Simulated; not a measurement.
Several settings converged on the (100) slab of MnN (cut from a parent of space group no. 225; 8 atoms in the cell)

```
MnN
1.0
    2.94020     0.00000     0.00000
   -2.94020     2.94020     0.00000
    0.00000     0.00000    20.23709
Mn N
4 4
Direct
  0.00000   0.00000   0.44863
  0.00000   0.50000   0.34590
  0.00000   0.00000   0.65410
  0.00000   0.50000   0.55136
  0.00000   0.00000   0.34590
  0.00000   0.50000   0.44863
  0.00000   0.00000   0.55136
  0.00000   0.50000   0.65410
```
Moments meant for the start (each program seeds them in its own way; μB, in the order of the atoms Mn Mn Mn Mn N N N N): 4.0 4.0 4.0 4.0 0.0 0.0 0.0 0.0.

Base method: PBEsol, default PAW files made with PBE (plane waves).

Base settings: basis.ecutwfc = 420 eV; kpoints.mp_grid.grid = 7 7 1; hamiltonian.xc = pbesol; hamiltonian.pseudopotentials = {kind: paw} (the program's default PAW files); magnetization.spin_polarized = true; scf.occupations.method = fermi_dirac; scf.occupations.width = 0.1 eV.

The count of work is k-points × plane waves × bands × iterations; it is no time. 

**The vacuum**

The mesh stays at the base's, so the ladder's end is converged at best in this setting alone.

Only quantities that move along the ladder and can be compared are tabulated.

These are the values that this program gave, and no reference: magnetic slabs can end in a higher state.

| vacuum between outermost atoms (Å) | free energy less the last step's (meV/atom) | largest difference of a force vector from the last step's (eV/Å) | net moment (μB/atom) | count of work / last |
|---|---|---|---|---|
| 3.0 | -57.71 | 0.692 | 1.659 | 0.32 |
| 4.0 | -16.08 | 0.223 | 1.621 | 0.38 |
| 5.0 | -4.22 | 0.058 | 1.617 | 0.41 |
| 6.0 | -1.21 | 0.020 | 1.618 | 0.31 |
| 7.0 | -0.37 | 0.007 | 1.618 | 0.34 |
| 8.0 | -0.14 | 0.003 | 1.619 | 0.36 |
| 10.0 | 0.01 | 0.000 | 1.619 | 0.41 |
| 12.0 | 0.03 | 0.000 | 1.619 | 0.50 |
| 14.0 | 0.01 | 0.000 | 1.619 | 0.51 |
| 17.0 | 0.01 | 0.000 | 1.619 | 0.59 |
| 20.0 | -0.02 | 0.000 | 1.619 | 0.72 |
| 25.0 | -0.01 | 0.000 | 1.619 | 0.86 |
| 30.0 | 0.00 | 0.000 | 1.619 | 1.0 |

Smallest vacuum between outermost atoms (Å) that holds the free energy within 2 meV/atom of the last step, with all finer ones: 6.0, at 0.31 of the last step's count of work; the step before is off by 4.2 meV/atom.

Smallest vacuum between outermost atoms (Å) that holds the forces within 0.005 eV/Å of the last step, with all finer ones: 8.0, at 0.36 of the last step's count of work; the step before is off by 0.007 eV/Å.

Smallest vacuum between outermost atoms (Å) that holds the net moment within 0.02 μB/atom of the last step, with all finer ones: 4.0, at 0.38 of the last step's count of work; the step before is off by 0.040 μB/atom.

**The plane-wave cutoff**

The mesh stays at the base's, so the ladder's end is converged at best in this setting alone.

Only quantities that move along the ladder and can be compared are tabulated.

These are the values that this program gave, and no reference: magnetic slabs can end in a higher state.

```tsv
basis.ecutwfc	free energy less the last step's (meV/atom)	largest difference of a force vector from the last step's (eV/Å)	net moment (μB/atom)	count of work / last
210 eV	4288.56	0.715	1.645	0.14
250 eV	1260.97	0.174	1.651	0.17
295 eV	286.70	0.068	1.629	0.22
355 eV	32.61	0.013	1.619	0.31
420 eV	4.08	0.001	1.619	0.35
505 eV	0.97	0.001	1.619	0.47
630 eV	0.32	0.000	1.619	0.65
840 eV	0.00	0.000	1.619	1.0
```

Coarsest basis.ecutwfc that holds the net moment within 0.02 μB/atom of the last step, with all finer ones: 295 eV, at 0.22 of the last step's count of work; the step before is off by 0.031 μB/atom.

Coarsest basis.ecutwfc that holds the free energy within 5 meV/atom of the last step, with all finer ones: 420 eV, at 0.35 of the last step's count of work; the step before is off by 33 meV/atom.

Coarsest basis.ecutwfc that holds the forces within 0.005 eV/Å of the last step, with all finer ones: 420 eV, at 0.35 of the last step's count of work; the step before is off by 0.013 eV/Å.

On the base run: the starting cell comes from a database of computed structures (which also holds hypothetical and non-ambient phases and stackings), without a prior relaxation at this level. The slab is cut from that crystal, and its faces are unrelaxed. Its lattice was rescaled by up to half a per cent. The magnetic order is the one reached from the typed start; others were not searched systematically. The program warned that, by what it read of turns of the moments, another magnetic order lies lower.

Keys are those of the program.
